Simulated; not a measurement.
HgS: pressure 0.3 GPa

Base system: HgS in the zinc blende structure (space group F-43m, No. 216; a = 5.928 Å).

Modification: a hydrostatic pressure of 0.3 GPa.

The values are results of DFT with r2SCAN, PAW potentials and a 500 eV plane-wave cutoff, no SOC, not measurements. Γ-centred 10×10×10 mesh, Fermi–Dirac width 0.05 eV.

```json
[
 {"quantity": "density", "base": "7.42 g/cm³", "changed": "7.45 g/cm³", "shift": "+0.038 g/cm³"},
 {"quantity": "lattice parameter a", "base": "5.928 Å", "changed": "5.918 Å", "shift": "-0.010 Å"},
 {"quantity": "shortest interatomic distance", "base": "2.567 Å", "changed": "2.563 Å", "shift": "-0.004 Å"},
 {"quantity": "enthalpy H = E + PV relative to the base's energy", "base": "–", "changed": "+0.05 eV/atom", "shift": "–"},
 {"quantity": "band gap", "base": "zero", "changed": "zero", "shift": "–"}
]
```

Final structure:

```
HgS
1.0
    0.00000     2.95922     2.95922
    2.95922     0.00000     2.95922
    2.95922     2.95922     0.00000
S Hg
1 1
Cartesian
  1.47961   1.47961   1.47961
  0.00000   0.00000   0.00000
```

The mesh was chosen for an insulator and is coarse for the gapless case. Spin-orbit coupling, missing from the scalar runs, can matter with Hg. Load acts through the strain it causes; cell and atoms are relaxed under it. Stability against distortions was not tested. All final runs are without spin polarisation. A zero or small gap of HgS can be the functional's error rather than a property of the material.
